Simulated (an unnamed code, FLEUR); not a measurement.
An unnamed-code input for a self-consistent single point of Mo₆IrRu (Pm-3, 8 atoms in the cell) (DFT, PBEsol, plane waves, PAW files made with PBE):

Unnamed-code input:
```yaml
# Mo6IrRu
crystal:
  lattice:
    - [5.07794200, 0.00000000, 0.00000000]
    - [0.00000000, 5.07794200, 0.00000000]
    - [0.00000000, 0.00000000, 5.07794200]
  atoms:
    - { symbol: Mo, position: [0.00000000, 0.50000000, 0.75076000] }
    - { symbol: Mo, position: [0.00000000, 0.50000000, 0.24924000] }
    - { symbol: Mo, position: [0.75076000, 0.00000000, 0.50000000] }
    - { symbol: Mo, position: [0.24924000, 0.00000000, 0.50000000] }
    - { symbol: Mo, position: [0.50000000, 0.75076000, 0.00000000] }
    - { symbol: Mo, position: [0.50000000, 0.24924000, 0.00000000] }
    - { symbol: Ru, position: [0.00000000, 0.00000000, 0.00000000] }
    - { symbol: Ir, position: [0.50000000, 0.50000000, 0.50000000] }
kpoints:
  mp_grid:
    grid: [5, 5, 5]
hamiltonian:
  xc: pbesol
  pseudopotentials:
    paw: { folder: ./paw }
    kind: paw
scf:
  occupations:
    method: gaussian
    width: 0.272
output:
  forces: true
  eigenvalues: true
  stress: true
```

Task: Give the FLEUR input for the same structure, mesh, smearing and functional.

Result: One input that does it (others would too):

Input of the input generator:

```
Mo6IrRu crystal
&input film=f /
1.0000000000 0.0000000000 0.0000000000
0.0000000000 1.0000000000 0.0000000000
0.0000000000 0.0000000000 1.0000000000
9.5959196567
1.0 1.0 1.0

8
42 0.0000000000 0.5000000000 0.7507600000
42 -0.0000000000 0.5000000000 0.2492400000
42 0.7507600000 -0.0000000000 0.5000000000
42 0.2492400000 -0.0000000000 0.5000000000
42 0.5000000000 0.7507600000 0.0000000000
42 0.5000000000 0.2492400000 0.0000000000
44 0.0000000000 -0.0000000000 0.0000000000
77 0.5000000000 0.5000000000 0.5000000000

&comp jspins=1 /
&exco xctyp='PBEs' /
&kpt div1=5 div2=5 div3=5 /
&end /
```

```xml
<?xml version="1.0" encoding="UTF-8" standalone="no"?>
<fleurInput fleurInputVersion="0.39">
   <comment>
      Mo6IrRu crystal                                                                                     
   </comment>
   <calculationSetup>
      <cutoffs Kmax="3.8" Gmax="15.2" GmaxXC="15.2" numbands="0"/>
      <scfLoop itmax="60" minDistance="0.00001" maxIterBroyd="15" imix="Anderson" alpha="0.05" precondParam="0.0" spinf="2.0"/>
      <coreElectrons ctail="T" frcor="F" kcrel="0" coretail_lmax="0"/>
      <xcFunctional name="PBEs" relativisticCorrections="F"/>
      <magnetism jspins="1"/>
      <soc l_soc="F" theta="0.0" phi="0.0" spav="F"/>
      <expertModes spex="0" secvar="F"/>
      <geometryOptimization l_f="T" forcealpha="1.0" forcemix="BFGS" epsdisp="0.00001" epsforce="0.00001"/>
      <ldaU l_linMix="F" mixParam="0.05" spinf="1.0"/>
   </calculationSetup>
   <cell>
      <bzIntegration valenceElectrons="113.0" mode="gauss" fermiSmearingEnergy="0.00999582">
         <kPointListSelection listName="default-1"/>
         <!-- k-points included here -->
         <xi:include xmlns:xi="http://www.w3.org/2001/XInclude" href="kpts.xml"> </xi:include>
      </bzIntegration>
      <!-- symmetry operations included here -->
      <xi:include xmlns:xi="http://www.w3.org/2001/XInclude" href="sym.xml"> </xi:include>
      <bulkLattice scale="1.0">
         <bravaisMatrix>
            <row-1>    9.5959196566999996     0.0000000000000000     0.0000000000000000</row-1>
            <row-2>    0.0000000000000000     9.5959196566999996     0.0000000000000000</row-2>
            <row-3>    0.0000000000000000     0.0000000000000000     9.5959196566999996</row-3>
         </bravaisMatrix>
      </bulkLattice>
   </cell>
   <atomSpecies>
      <species name="Molybdenum (Mo)" element="Mo" atomicNumber="42">
         <mtSphere radius="2.19" gridPoints="771" logIncrement="0.016"/>
         <atomicCutoffs lmax="8" lnonsphr="6"/>
         <electronConfig flipSpins="F">
            <coreConfig>(1s1/2) (2s1/2) (2p1/2) (2p3/2) (3s1/2) (3p1/2) (3p3/2) (3d3/2) (3d5/2)</coreConfig>
            <valenceConfig>(4s1/2) (4p1/2) (4p3/2) (5s1/2) (4d3/2) (4d5/2)</valenceConfig>
            <stateOccupation state="(5s1/2)" spinUp="0.5" spinDown="0.5"/>
            <stateOccupation state="(4d3/2)" spinUp="1.0" spinDown="1.0"/>
            <stateOccupation state="(4d5/2)" spinUp="1.5" spinDown="1.5"/>
         </electronConfig>
         <energyParameters s="5" p="5" d="4" f="4"/>
         <lo type="SCLO" l="0" n="4" eDeriv="0"/>
         <lo type="SCLO" l="1" n="4" eDeriv="0"/>
      </species>
      <species name="Ruthenium (Ru)" element="Ru" atomicNumber="44">
         <mtSphere radius="2.63" gridPoints="925" logIncrement="0.014"/>
         <atomicCutoffs lmax="10" lnonsphr="8"/>
         <electronConfig flipSpins="F">
            <coreConfig>(1s1/2) (2s1/2) (2p1/2) (2p3/2) (3s1/2) (3p1/2) (3p3/2) (4s1/2) (3d3/2) (3d5/2)</coreConfig>
            <valenceConfig>(4p1/2) (4p3/2) (5s1/2) (4d3/2) (4d5/2)</valenceConfig>
            <stateOccupation state="(5s1/2)" spinUp="0.5" spinDown="0.5"/>
            <stateOccupation state="(4d3/2)" spinUp="1.4" spinDown="1.4"/>
            <stateOccupation state="(4d5/2)" spinUp="2.1" spinDown="2.1"/>
         </electronConfig>
         <energyParameters s="5" p="5" d="4" f="4"/>
         <lo type="SCLO" l="1" n="4" eDeriv="0"/>
      </species>
      <species name="Iridium (Ir)" element="Ir" atomicNumber="77">
         <mtSphere radius="2.63" gridPoints="925" logIncrement="0.015"/>
         <atomicCutoffs lmax="10" lnonsphr="8"/>
         <electronConfig flipSpins="F">
            <coreConfig>(1s1/2) (2s1/2) (2p1/2) (2p3/2) (3s1/2) (3p1/2) (3p3/2) (4s1/2) (3d3/2) (3d5/2) (4p1/2) (4p3/2) (5s1/2) (4d3/2) (4d5/2) (4f5/2) (4f7/2)</coreConfig>
            <valenceConfig>(5p1/2) (5p3/2) (6s1/2) (5d3/2) (5d5/2)</valenceConfig>
            <stateOccupation state="(5d3/2)" spinUp="1.4" spinDown="1.4"/>
            <stateOccupation state="(5d5/2)" spinUp="2.1" spinDown="2.1"/>
         </electronConfig>
         <energyParameters s="6" p="6" d="5" f="5"/>
         <lo type="SCLO" l="1" n="5" eDeriv="0"/>
      </species>
   </atomSpecies>
   <atomGroups>
      <atomGroup species="Molybdenum (Mo)">
         <relPos label="                   1">.0000000000 1.000/2.000 -.2492400000</relPos>
         <relPos label="                   2">.0000000000 1.000/2.000 .2492400000</relPos>
         <relPos label="                   3">-.2492400000 .0000000000 1.000/2.000</relPos>
         <relPos label="                   4">.2492400000 .0000000000 1.000/2.000</relPos>
         <relPos label="                   5">1.000/2.000 -.2492400000 .0000000000</relPos>
         <relPos label="                   6">1.000/2.000 .2492400000 .0000000000</relPos>
         <force calculate="T" relaxXYZ="TTT"/>
      </atomGroup>
      <atomGroup species="Ruthenium (Ru)">
         <relPos label="                   7">.0000000000 .0000000000 .0000000000</relPos>
         <force calculate="T" relaxXYZ="TTT"/>
      </atomGroup>
      <atomGroup species="Iridium (Ir)">
         <relPos label="                   8">1.000/2.000 1.000/2.000 1.000/2.000</relPos>
         <force calculate="T" relaxXYZ="TTT"/>
      </atomGroup>
   </atomGroups>
   <output dos="F" band="F" slice="F">
      <checks vchk="F" cdinf="F"/>
      <bandDOS minEnergy="-.5*Htr" maxEnergy="0.5*Htr" sigma="0.015" storeEVData="T"/>
      <vacuumDOS vacdos="F" integ="F" star="F" nstars="0" locx1="0.0" locy1="0.0" locx2="0.0" locy2="0.0" nstm="0" tworkf="0.0"/>
      <unfoldingBand unfoldBand="F" supercellX="1" supercellY="1" supercellZ="1"/>
      <plotting iplot="0" polar="F">
         <plot TwoD="T" vec1="  1.0  0.0  0.0" vec2="  0.0  1.0  0.0" vec3="  0.0  0.0  1.0" zero="  0.0  0.0  0.0" file="plot"/>
      </plotting>
      <chargeDensitySlicing numkpt="0" minEigenval="0.0" maxEigenval="0.0" nnne="0" pallst="F"/>
      <specialOutput eonly="F"/>
      <magneticCircularDichroism mcd="F" energyLo="-10.0" energyUp="0.0"/>
   </output>
  <!-- We include the file relax.xml here to enable relaxations (see documentation) -->
  <xi:include xmlns:xi="http://www.w3.org/2001/XInclude" href="relax.xml"> <xi:fallback/> </xi:include>
</fleurInput>
```

Basis settings and potentials, where a program has them, do not carry over. This input uses DFT, PBEsol, all-electron FLAPW (FLEUR), scalar-relativistic valence.

The starting cell comes from a database of computed structures (which also holds hypothetical and non-ambient phases and stackings), without a prior relaxation at this level. Its lattice was rescaled by a random factor within 2.5 % of one.
